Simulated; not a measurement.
Bi_Mg in spinel MgAl2O4

The numbers are results of PBE, PAW (plane waves to 420 eV), not measurements. Cell: 56 sites, 1×1×1; final energies on a 2×2×2 Γ-centred mesh. Site at the start: the Mg site. Energies of charged states are corrected for periodic images (point charge plus alignment at distant sites). Dielectric constants: PBE linear response of the host. Finite-size and sampling errors can reach tenths of an eV here.  Spin–orbit coupling is left out, which matters for these heavy elements. Each state is the lowest found from its start.

```csv
charge,moment (μB),point group,largest move off a lattice site (Å),image correction with alignment (eV)
+1†,not spin-polarised,–,0.18,0.88
0,1.0,C3v,0.31,0.00
−1†,not spin-polarised,–,0.47,-0.38
```

† Not settled in this cell, so no level is given: charge +1: a large or scattered potential alignment; charge −1: a large or scattered potential alignment, level within 0.1 eV of a band edge or past it.

Point groups are those of the whole cell at tolerances of 0.03 and 0.1 Å ("near" where only the looser one holds); none is given for unsettled states.

Flagged in the runs: a host whose relaxation on this sampling wasn't shown to rest.

All states together cost roughly 60 core-minutes.
